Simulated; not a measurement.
Point defect P on the Ca site + O vacancy in rock-salt CaO

All values below come from PBE, PAW (plane waves to 420 eV). The supercell holds 64 host sites (2×2×2 repeats of a cell of 8 atoms), with a 2×2×2 shifted k-point sampling for the final energies. Sites at the start: the Ca site; O 2.42 Å away. Finite-size correction: monopole term and site-potential alignment. Dielectric constants: PBE linear response of the host. Host gap at this level: 3.66 eV. A cell of this size leaves errors of a few tenths of an eV. Levels are measured in PBE's own, too narrow, gap. Spin–orbit coupling is left out. Each state is the lowest found from its start.

Formation energies E_f are given with the Fermi level at the valence-band maximum. Chemical conditions: O-rich (Δμ(Ca) = -5.89 eV, Δμ(O) = 0.00 eV, Δμ(P) = -6.72 eV, bounded by P2O5 (Pnma); only phases computed here count, gases as isolated molecules at 0 K). Reference phases: Ca: fcc Ca, O: O2 molecule in a box, P: black phosphorus.

In at least one state atoms left their starting sites on relaxation (a large move, or an atom on the emptied site), so the name describes the start.

The name describes the start; the neighbours show where the atoms ended.

Charges with a result: +2, +1, 0, −1. Others weren't obtained, and one of them could lie lower, also by skipping a charge.

| charge | moment (μB) | point group | largest move off a lattice site (Å) | neighbours of the last P atom of the defect at the end (Å) | image correction with alignment (eV) | E_f, O-rich (eV) |
|---|---|---|---|---|---|---|
| +2 | 1.0 | Cs | 0.58 | O 1.65, O 1.65 | 0.24 | 7.02 |
| +1 | not spin-polarised | Cs | 0.59 | O 1.75, O 1.75 | -0.03 | 8.62 |
| 0 | 1.0 | Cs | 0.75 | O 1.78, O 2.75, O 2.75, Ca 2.86 | 0.00 | 11.59 |
| −1 | not spin-polarised | Cs | 1.30 | O 1.86, Ca 2.65, Ca 2.79, Ca 2.79, Ca 2.92, O 3.02, O 3.02 | 0.30 | 14.19 |

Point groups are those of the whole cell at tolerances of 0.03 and 0.1 Å ("near" where only the looser one holds); none is given for unsettled states.

Transition levels above the valence-band maximum: ε(+2/+1) = 1.60 eV; ε(+1/0) = 2.98 eV; ε(0/−1) = 2.59 eV. On the lower envelope of the bound states, inside the gap: (+2/+1) at 1.60 eV; (+1/−1) at 2.79 eV; the others aren't thermodynamic.

Flagged in the runs: a doubtful potential alignment, a strain field that reaches the edge of the cell.

All states together cost very roughly 2.1 core-hours.
